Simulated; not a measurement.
This concerns the surface energy of the Rh(111) slab, the mean of its two faces. Reaction: 6 Rh (fcc) → cell A.

A: a slab of Rh (fcc, Fm-3m) cut along (111), 6 atoms, hexagonal cell of 2.71 Å (6.4 Å²), symmetry P-3m1, 11.0 Å thick under 16 Å of vacuum, in-plane vectors held at the crystal's; planes from bottom to top: Rh × 6; all atoms within 0.5 Å of the crystal's sites, so no reconstruction; spin state with PBE: run without spin.

The program with PAW potentials; structures come from PBE relaxations, nuclei static, no net charge. The program runs with its default PAW set. Other levels take these structures. The lattices are those relaxed with PBE, so at other levels the solids can be strained, which adds to the spread. A dispersion term (D3(BJ), or D4 for r2SCAN) was computed beside these levels and is taken off wherever the name lacks it.

Measured surface energy, not of this face alone: 2.70 J/m² (liquid surface tension extrapolated to 0 K by a phenomenological method; average over faces; as tabulated in Patra and co-workers, 2017, arXiv:1702.08515). It is no value for one ideal face, so it sets the scale and ranks no level.

**Question.** What do the levels (PBE, LDA, PBEsol, RPBE, r2SCAN) give beside the measured value?

**Answer.** 
```csv
Level,computed (J/m²),computed less measured
PBE,2.05,-0.65
LDA,2.62,-0.08
PBEsol,2.44,-0.26
RPBE,1.80,-0.90
r2SCAN,2.27,-0.43
```

The levels span 0.82 J/m², from RPBE (1.80) to LDA (2.62).
